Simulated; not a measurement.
The structure below was relaxed with r2SCAN+rVV10/PAW, without spin-orbit coupling, at pressure 9 GPa.

```yaml
crystal:
  lattice:
    - [3.27816, 0.00000, 0.00000]
    - [-1.63908, 2.83897, 0.00000]
    - [0.00000, 0.00000, 5.49446]
  atoms:
    - { symbol: Ta, position: [0.00000, 0.00000, 0.00000] }
    - { symbol: S, position: [0.33333, 0.66667, 0.27908] }
    - { symbol: S, position: [0.66667, 0.33333, 0.72092] }
```

Q: Find the space group and the Wyckoff positions.

A: Space group P-3m1 (No. 164); a = 3.278 Å, b = 3.278 Å, c = 5.494 Å, α = 90.00°, β = 90.00°, γ = 120.00°

| atom | site | symmetry | x | y | z |
|---|---|---|---|---|---|
| Ta | 1a | -3m. | 0.0000 | 0.0000 | 0.0000 |
| S | 2d | 3m. | 0.3333 | 0.6667 | 0.2791 |

Q: Describe the coordination.

A: The crystal has 3 atoms in its conventional cell. Cell: a = 3.278 Å, b = 3.278 Å, c = 5.494 Å, α = 90.00°, β = 90.00°, γ = 120.00°. Ta is surrounded by 6 S at 2.436 Å (octahedral). S is surrounded by 3 Ta at 2.436 Å (trigonal pyramidal). (Neighbours: up to the widest gap in distance over summed covalent radii, below 1.35, at either atom; cation-cation and far metal-metal contacts left out.)

Load acts through the strain it causes; cell and atoms are relaxed under it. Whether these cells are dynamically stable was not tested. No other phases were tried under pressure. All final runs are without spin polarisation. The cell was made from TaS₂ in the CdI2 type structure (space group P-3m1, No. 164; layered, stacked along the Cartesian z axis) by this change: pressure 9 GPa.
